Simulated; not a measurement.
HgS: response to strain

Take HgS in the zinc blende structure (space group F-43m, No. 216) as the base.

```yaml
crystal:
  lattice:
    - [0.00000, 2.99579, 2.99579]
    - [2.99579, 0.00000, 2.99579]
    - [2.99579, 2.99579, 0.00000]
  atoms:
    - { symbol: Hg, position: [0.00000, 0.00000, 0.00000] }
    - { symbol: S, position: [0.25000, 0.25000, 0.25000] }
```

Cartesian axes are those of the cell as printed.

Strains are applied to the cell and any free atomic positions relax.

All numbers come from PBE (plane waves to 420 eV, PAW, no spin-orbit coupling).

Candidates:
(a) tensor shear ε_xy = +1.43 %
(b) tensor shear ε_xy = +0.57 %
(c) tensor shear ε_xy = +1.14 %

Notes on the quantities. energy relative to the base: free energy F.

Order them by energy relative to the base, lowest first.

(b) tensor shear ε_xy = +0.57 % (+0.3 meV/atom), (c) tensor shear ε_xy = +1.14 % (+1.1 meV/atom), (a) tensor shear ε_xy = +1.43 % (+1.7 meV/atom)

Stability against distortions was not tested. The final runs are not spin-polarised.

The program is a first-principles code.
